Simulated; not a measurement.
```yaml
crystal:
  lattice:
    - [3.97422, 0.00000, 0.00000]
    - [0.00000, 3.97422, 0.00000]
    - [0.00000, 0.00000, 3.97422]
  atoms:
    - { symbol: Pb, position: [0.00000, 0.00000, 0.00000] }
    - { symbol: Ti, position: [0.50000, 0.50000, 0.50000] }
    - { symbol: O, position: [0.00000, 0.50000, 0.50000] }
    - { symbol: O, position: [0.50000, 0.50000, 0.00000] }
    - { symbol: O, position: [0.50000, 0.00000, 0.50000] }
```

Cubic perovskite PbTiO3, held in the cubic symmetry and stretched to a pressure of −1 GPa; the ferroelectric ground state is tetragonal. No spin polarisation.

Computed with plane-wave PAW DFT at the PBE level (unnamed code 420 eV), without spin-orbit coupling. k-mesh 8×8×8 (Γ-centred); smearing 0.05 eV (Fermi–Dirac).

Question: What is the computed smallest direct gap?

Answer: 1.67 eV.

Question: Predict the band gap.

Answer: 1.66 eV.

Question: Estimate the hole mass (principal values).

Answer: 0.24, 0.77, 0.77 mₑ.

Question: What is the computed gap character?

Answer: Indirect, X → Γ.

Spin-orbit coupling is missing from the scalar runs, and it is large for Pb. Effective masses come from finite differences of ±0.01 Å⁻¹. Relaxations keep the symmetry of their start, so a distortion to a lower symmetry or another phase is not found. Run without spin polarisation: TiPbO3.
